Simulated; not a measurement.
Band offsets of CdS less MgSe at a (110) junction, both in the zinc blende type (MgSe and CdS held in this type, which need not be the stable form) on the lattice of CdS, plain interfaces, from a 7/7 superlattice relaxed at PBE. r2SCAN ran on the same PBE geometries; HSE06 ran only on the bulk cells of MgSe (strained to CdS) and CdS, on coarser meshes, and takes the line-up across the junction from PBE.

Levels used, each named beside its values: PBE (plane waves to 420 eV, PAW); r2SCAN (plane waves to 500 eV, PAW); HSE06 (plane waves to 420 eV, PAW). Geometries and values that name no level are of the first. No spin–orbit coupling; PBE gaps are too small against experiment. Its k-point mesh 6×4×1, Fermi–Dirac width 0.01 eV. HSE06 ran on meshes of its own (5×4×5); its edges and gaps are taken over the mesh and over extra points off it, mostly where PBE has its edges.

| level | valence offset (eV) | conduction offset (eV) | alignment |
|---|---|---|---|
| PBE | +0.25 | – | – |
| r2SCAN | +0.27 | -1.46 | type I |
| HSE06 edges, PBE line-up | (withheld) | (withheld) | (withheld) |

Problem. Some entries are withheld; supply them.

Solution. 
- HSE06 edges, PBE line-up, valence offset (eV): +0.26
- HSE06 edges, PBE line-up, conduction offset (eV): -1.20
- HSE06 edges, PBE line-up, alignment: type I

Against the last row, PBE's valence offset differs by -0.01 eV (PBE less that row).
